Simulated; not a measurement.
## Response to strain in KZnF3

Base system: KZnF₃ in the cubic perovskite structure (space group Pm-3m, No. 221).

```
CELL_PARAMETERS angstrom
      4.05228     0.00000     0.00000
      0.00000     4.05228     0.00000
      0.00000     0.00000     4.05228
ATOMIC_POSITIONS crystal
  K  0.00000 0.00000 0.00000
  Zn 0.50000 0.50000 0.50000
  F  0.50000 0.00000 0.50000
  F  0.00000 0.50000 0.50000
  F  0.50000 0.50000 0.00000
```

Cartesian axes are those of the cell as printed.

Strains are applied to the cell and any free atomic positions relax.

Method: PBEsol, spin-orbit coupling left out.

Notes on the quantities. energy relative to the base: free energy F.

| change | smallest direct gap | volume per atom | energy relative to the base |
|---|---|---|---|
| base | 5.52 eV | 13.31 Å³ | 0 meV/atom |
| tensor shear ε_xy = +0.33 % | 5.51 eV | 13.31 Å³ | +0.1 meV/atom |
| tensor shear ε_xy = +1.33 % | 5.47 eV | 13.31 Å³ | +1.0 meV/atom |
| tensor shear ε_xy = +0.67 % | 5.50 eV | 13.31 Å³ | +0.3 meV/atom |
| tensor shear ε_xy = +2.00 % | 5.43 eV | 13.30 Å³ | +2.3 meV/atom |
| tensor shear ε_xy = +1.00 % | 5.48 eV | 13.31 Å³ | +0.6 meV/atom |

Stability against distortions was not tested. Many cubic perovskites are stable only at high temperature; tilts and polar distortions were not tested.
